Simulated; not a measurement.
Consider KZnF3 in the cubic perovskite structure (space group Pm-3m, No. 221; a = 4.1275 Å).

Structures relaxed with plane-wave PAW DFT at the PBE level (unnamed code 420 eV), no spin-orbit coupling.

Base:

Simulated powder pattern, Cu Kα, λ = 1.54184 Å (kinematic, ideal powder, no thermal factors, no anomalous dispersion; the 10 strongest lines at most, above 2 %, up to 2θ = 90°):

```json
[
 {"2θ (°)": "21.53", "I/Imax (%)": "36", "hkl": "(100)"},
 {"2θ (°)": "30.63", "I/Imax (%)": "100", "hkl": "(110)"},
 {"2θ (°)": "43.87", "I/Imax (%)": "60", "hkl": "(200)"},
 {"2θ (°)": "49.37", "I/Imax (%)": "16", "hkl": "(210)"},
 {"2θ (°)": "54.45", "I/Imax (%)": "37", "hkl": "(211)"},
 {"2θ (°)": "63.78", "I/Imax (%)": "33", "hkl": "(220)"},
 {"2θ (°)": "68.16", "I/Imax (%)": "6.8", "hkl": "(221)"},
 {"2θ (°)": "72.41", "I/Imax (%)": "15", "hkl": "(310)"},
 {"2θ (°)": "80.63", "I/Imax (%)": "10", "hkl": "(222)"},
 {"2θ (°)": "88.67", "I/Imax (%)": "18", "hkl": "(321)"}
]
```

Now apply this change: cell and atoms relaxed at a pressure of 0.3 GPa.

After the change:

Simulated powder pattern, Cu Kα, λ = 1.54184 Å (kinematic, ideal powder, no thermal factors, no anomalous dispersion; the 10 strongest lines at most, above 2 %, up to 2θ = 90°):

```tsv
2θ (°)	I/Imax (%)	hkl
21.56	36	(100)
30.68	100	(110)
43.93	60	(200)
49.44	16	(210)
54.53	37	(211)
63.88	33	(220)
68.26	6.8	(221)
72.52	15	(310)
80.77	10	(222)
88.82	18	(321)
```

The indices refer to the base's conventional cell; one index is shown for lines that coincide.

Load acts through the strain it causes; cell and atoms are relaxed under it. Stability against distortions was not tested. Many cubic perovskites are stable only at high temperature; tilts and polar distortions were not tested.
